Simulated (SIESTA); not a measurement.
## A short convergence ladder for La2O3 (P3m1, 5 atoms in the cell)

```
CELL_PARAMETERS angstrom
      1.97985    -3.42920     0.00000
      1.97985     3.42920     0.00000
      0.00000     0.00000     6.16065
ATOMIC_POSITIONS crystal
  La 0.33333 0.66667 0.25512
  La 0.66667 0.33333 0.75300
  O  0.00000 0.00000 0.00000
  O  0.33333 0.66667 0.64700
  O  0.66667 0.33333 0.35300
```

Base method: SIESTA 5.4.2 with GGA PBE, numerical atomic orbitals DZP, PseudoDojo PBE standard norm-conserving potentials (rewritten from UPF to PSML).

Base settings: XC.functional = GGA; XC.authors = PBE; potentials = PseudoDojo PBE standard; PAO.BasisSize = DZP; PAO.EnergyShift = 0.005 Ry; MeshCutoff = 300 Ry; kgrid.MonkhorstPack = 3 3 2; OccupationFunction = FD; ElectronicTemperature = 0.05 eV; MaxSCFIterations = 150.

**The width of Fermi-Dirac smearing**

The mesh stays at the base's, so the ladder's end is converged at best in this setting alone.

Only quantities that move along the ladder and can be compared are tabulated; the gap is left out on so coarse a mesh.

```csv
ElectronicTemperature,free energy less the last step's (meV/atom),pressure (GPa),largest difference of a force vector from the last step's (eV/Å)
1 eV,-218.43,8.88,0.134
0.5 eV,-8.98,5.04,0.036
0.2 eV,-0.01,4.82,0.000
0.1 eV,0.00,4.82,0.000
0.02 eV,0.00,4.82,0.000
```

Widest ElectronicTemperature that holds the pressure within 0.5 GPa of the last step, with all finer ones: 0.5 eV; the step before is off by 4.1 GPa.

Widest ElectronicTemperature that holds the free energy within 1 meV/atom of the last step, with all finer ones: 0.2 eV; the step before is off by 9.0 meV/atom.

Widest ElectronicTemperature that holds the forces within 0.005 eV/Å of the last step, with all finer ones: 0.2 eV; the step before is off by 0.036 eV/Å.

On the base run: the starting cell has typed, rounded lattice constants, without a prior relaxation at this level. Its lattice was rescaled by up to half a per cent. One atom was moved a little off its site on purpose. Values carry the incompleteness of an atom-centred basis. In the base run, with a pressure of about 5 GPa the cell is away from its equilibrium volume at this level.
